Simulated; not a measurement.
A computed series for PbS: element substitutions

The parent structure is PbS in the rock salt structure (space group Fm-3m, No. 225).

```yaml
crystal:
  lattice:
    - [0.00000, 2.95141, 2.95141]
    - [2.95141, 0.00000, 2.95141]
    - [2.95141, 2.95141, 0.00000]
  atoms:
    - { symbol: S, position: [0.00000, 0.00000, 0.00000] }
    - { symbol: Pb, position: [0.50000, 0.50000, 0.50000] }
```

Each row replaces one element on all its sites; cell and atoms are relaxed.

All numbers come from PBEsol (plane waves to 420 eV, PAW, scalar-relativistic without spin-orbit coupling), earlier PAW set.

```json
[
 {"variant": "base", "band gap": "0.20 eV", "density": "7.73 g/cm³"},
 {"variant": "Pb → C", "band gap": "zero", "density": "3.96 g/cm³"},
 {"variant": "Pb → Tl", "band gap": "zero", "density": "(withheld)"},
 {"variant": "S → Se", "band gap": "0.17 eV", "density": "(withheld)"}
]
```

Q: What belongs in the blanks?

A: 
- Pb → Tl, density: 8.36 g/cm³
- S → Se, density: 8.37 g/cm³

Spin-orbit coupling, missing from the scalar runs, can matter with Pb. Whether these cells are dynamically stable was not tested. As relaxed here, CS and TlS are hypothetical phases, not in the database extracts checked. The final runs are not spin-polarised. An odd electron count without spin: TlS. A zero or small gap of PbS and PbSe can be the functional's error rather than a property of the material.

The program is a code for electronic structure.
